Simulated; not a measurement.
Consider a 32-atom cell of Zn(S,Se) started in the zinc blende structure, site fractions S 0.750, Se 0.250, short-range order -0.06 in the first shell of the mixed sites (0 is random, a negative value favours unlike neighbours), space group Cm at the end. Its start:

```xyz
32
Lattice="-5.5226 5.5227 5.5226 5.5225 -5.5227 5.5225 5.5226 5.5227 -5.5226" Properties=species:S:1:pos:R:3 pbc="T T T"
Zn     5.5711     2.8162    -2.8084
Zn     5.5730     0.0534     0.0504
Zn     5.5717    -2.8151     2.8166
Zn     2.7141     5.4666    -2.8085
Zn    -0.0034    -0.0001    -0.0036
Zn     2.7142     2.8162     0.0485
Zn     2.7118     0.0538     2.8194
Zn     5.5147     2.7607     2.7647
Zn     2.7647    -2.7620     5.5147
Zn    -0.0036     5.5226    -0.0034
Zn    -0.0066     2.7639     2.6585
Zn     2.8194     5.5766     2.7118
Zn     0.0471    -0.0540     5.5697
Zn     2.8166     2.7076     5.5717
Zn    -2.8087     5.4676     2.7139
Zn    -2.8641     2.7639     5.5160
S      1.3934    -1.3827     4.1554
S      6.9199     1.4167     1.3973
S      1.3670     4.1441    -1.3666
Se    -1.3935     1.3475     4.1291
S      1.3714     1.3716     1.3653
S      4.1554     4.1400     1.3934
S      4.1588     1.3811     4.1537
S     -4.1819     4.1455     4.1274
S     -1.3952     4.1455     1.3408
S      1.3653     6.8943     1.3714
Se     1.4277     4.1382     4.1275
S      4.1537    -4.1416     4.1588
S      1.3899     1.3635     6.9125
S      4.1561     4.1441    -4.1556
Se     4.1229     1.4117    -1.3997
Se     4.1275    -1.3845     1.4277
```

The mixing enthalpy is taken against the end members in the zinc blende type, relaxed in the same cell and mesh.

Computed with PBE (plane waves to 420 eV, PAW). No spin–orbit coupling; PBE gaps are too small against experiment. Its k-point mesh 3×3×3, Fermi–Dirac width 0.01 eV.

```
end member  weight  volume per atom (Å³)  PBE gap (eV)
----------  ------  --------------------  ------------
ZnS          0.750                 20.19          2.01
ZnSe         0.250                 23.56          1.15
```

**Question.** Predict the alloy's volume, bond lengths, mixing enthalpy and gap.

**Answer.** 
- volume per atom: 20.99 Å³
- S–Zn bonds: 2.367 Å on average, from 2.343 to 2.378 (48)
- Se–Zn bonds: 2.459 Å on average, from 2.447 to 2.467 (16)
- mixing enthalpy per site of the mixed sublattice: 12 meV
- departure of the mean lattice parameter from Vegard's line: under 0.15 %, inside the noise of the relaxations
- PBE gap over the mesh and listed points off it: 1.73 eV
- gap bowing from this cell (PBE): 0.4 eV
